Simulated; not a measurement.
## Cs2AgBiBr6: stress against strain

Cs2AgBiBr6 (Fm-3m, 37.815 Å³/atom and stress up to 0.01 GPa in the relaxed cell, cube axes along x, y and z) under a strain ε along a cube axis (axis z), the other axes held. PBE in a plane-wave DFT program (PAW, default set), 420 eV, 5×5×5 Γ-centred mesh, Fermi-Dirac smearing 0.05 eV; ions are relaxed, or left where forces stay under 0.02 eV/Å, within the symmetry of each cell. Against the start cell, which lies near the measured one, the relaxed cell differs by 6.7 % in volume; the values below rest on it. Stress is positive for a compressed cell.

Here s stands for strain and y for stress zz.

| strain (%) | stress zz (GPa) |
|---|---|
| -1.50 | 0.53 |
| -0.75 | 0.24 |
| 0.00 | -0.01 |
| 0.75 | -0.22 |
| 1.50 | -0.41 |
| 3.00 | ? |

Fit y of the 5 rows that show it with a straight line. Means: s 0, y 0.026. About the means, the sum of products is -1.7550 and the sum of squares of s is 5.6250; the slope is their ratio. Least squares gives y = 0.026 - 0.3120·s. Residuals (row less fit): 0.036, -0.020, -0.036, -0.012, 0.032; standard error 0.037 (degrees of freedom: 3). The slope gives the elastic constant C11 = 31 ± 2 GPa (± standard error of the fit, which holds the terms cut off).

**Question.** Predict the withheld y at s = 3.00 from the fit, and compare with the calculation.

**Answer.** y = 0.026 - 0.3120 × 3.00 = -0.910 GPa. The calculation gives -0.71 GPa, 0.200 GPa above the prediction (16.1 % of the range of y in the table). The row lies outside the fitted rows, so this is an extrapolation. From the scatter of the fitted rows alone, a prediction at this place has a standard error of 0.062 GPa, so the miss is 3.2 times that.

A polynomial of degree 2 through the 8 other runs of the series gives -0.68 there, so most of the miss is curvature that the fit leaves out. The primitive cell can neither tilt nor turn polar against its symmetry, as such crystals can under strain. The start is a measured cell from the literature; how it stands against other phases or cation orders wasn't checked. Spin-orbit coupling is left out, which can shift these values for the heavy elements here. Rows are the converged runs of the series near zero and its far end; series whose fitted rows scatter by over a few per cent of the range, as at a crossing or softening among them, aren't shown in this form, nor equations of state whose B0' disagrees with the runs' pressures. Most that stay on the fit to the last digits aren't either.
